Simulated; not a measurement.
Terminations of the (111)A surface of zinc-blende CdTe (Cd plane on top), measured from the surface '2x2 with 2 H on 4 top atoms'. Atoms come from or go to: C: graphite, Cd: hcp Cd, Cl: ½ Cl2(g), H: ½ H2(g), I: ½ I2(g), In: tetragonal indium, O: ½ O2(g). ΔE is the energy of forming the row's surface from that one (negative: more stable at these reservoirs); the vacuum level's shift is aligned on the shared bottom. No zero-point or thermal terms. These are constructed structures in small cells; real faces may alloy, dewet or reconstruct in larger ones, and not all known structures of the face are among them. Slabs of about 16 Å with all that they carry, Fermi-Dirac smearing of 0.025 eV. Bottom of the slabs: H caps. Relaxed from the named starts with such symmetry as they have, on meshes of like density; energies extrapolated to zero smearing; no spin-orbit coupling, no U. Spin-polarised runs, if any, are marked in brackets, and their order is one that fits the cell; the others ran without spin. Where a second, spin-polarised start was run, the lower counts. A dash marks a value that is undefined for that row (no clear gap, or no work function of a gapped slab) or was not read reliably on its mesh.

Computed with PBE (plane waves to 420 eV, PAW).

| surface | atoms added per 1x1 | ΔE per 1x1 (eV) | slab gap (eV) | shift of the vacuum level (eV) | work function (eV) |
|---|---|---|---|---|---|
| Cl on every top atom | +1 Cl, -0.5 H | -1.00 | – | 2.34 | 8.23 |
| Cd trimer, 2x2 | +0.75 Cd, -0.5 H | 0.25 | 0.51 | -1.55 | – |
| CH3 on every top atom | +1 C, +2.5 H | (withheld) | – | 0.01 | 5.67 |
| 2x2 In adatom at H3 (2 Cd–Te bonds broke) [spin, 0.8 μB a cell] | -0.5 H, +0.25 In | 0.16 | – | -1.31 | 3.48 |
| 2x2 with 3 H on 4 top atoms [spin start, no net moment] | +0.25 H | 0.41 | – | 0.72 | 6.57 |
| H on every top atom | +0.5 H | (withheld) | – | 1.08 | 6.76 |
| I on every top atom | -0.5 H, +1 I | (withheld) | – | 0.64 | 6.51 |
| 2x2 O adatom at H3 (3 Cd–O bonds formed) | -0.5 H, +0.25 O | -0.19 | 0.77 | -0.83 | – |

Task: Complete the blanks.

Result: 
- CH3 on every top atom, ΔE per 1x1 (eV): 0.05
- H on every top atom, ΔE per 1x1 (eV): 0.86
- I on every top atom, ΔE per 1x1 (eV): -0.80
